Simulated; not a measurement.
**(Ru,W): RuW7**

A 16-atom cell of (Ru,W) started in the hexagonal close-packed structure, site fractions Ru 0.125, W 0.875, short-range order -0.05 among the nearest mixed sites of the first mixed sublattice (0 is random, a negative value favours unlike neighbours), space group C2/m at the end, an ordered arrangement that its symmetry holds, its cell sheared by up to 5° against the end member's.

Calculation: PBE (plane waves to 420 eV, PAW). No spin–orbit coupling; the runs are not spin-polarised; with elements this heavy it can move edges by tenths of an eV. Its k-point mesh 6×6×6, Fermi–Dirac width 0.05 eV.

- volume per atom: 15.90 Å³
- W–W bonds (within 1.22 times the sum of covalent radii): 2.924 Å on average, from 2.703 to 3.222 (85)
- Ru–W bonds (within 1.22 times the sum of covalent radii): 2.934 Å on average, from 2.689 to 3.225 (26)
- Ru–Ru bonds (within 1.22 times the sum of covalent radii): 2.914 Å on average, from 2.914 to 2.914 (1)
- check of the structure type: not passed: over a tenth of the atoms count other neighbours than the ideal type within 1.2 times their shortest bond (scaled by covalent radii), so no mixing enthalpy is given; the cell has left the hexagonal close-packed structure for a slightly distorted body-centred cubic one, and the bond averages above mix its first and second neighbour shells

```
CELL_PARAMETERS angstrom
     -0.00308    -4.48870    -4.48390
      0.00308     4.48870    -4.48390
      6.32136     0.00368     4.48390
ATOMIC_POSITIONS crystal
  W  0.62603 0.37691 0.24889
  W  0.24898 0.49809 0.00111
  W  0.75302 0.00213 0.00111
  W  0.37323 0.12565 0.75049
  W  0.50178 0.74936 0.49951
  W  0.00015 0.24773 0.49951
  W  0.12198 0.87286 0.24889
  W  0.87485 0.62727 0.75049
  Ru 0.50591 0.23860 0.49451
  W  0.12806 0.38055 0.25861
  W  0.62291 0.87148 0.24439
  W  0.25208 0.00353 0.00561
  Ru 0.36908 0.63641 0.75549
  W  0.87864 0.12547 0.75411
  W  0.99637 0.74952 0.49588
  W  0.74695 0.49444 0.99139
```
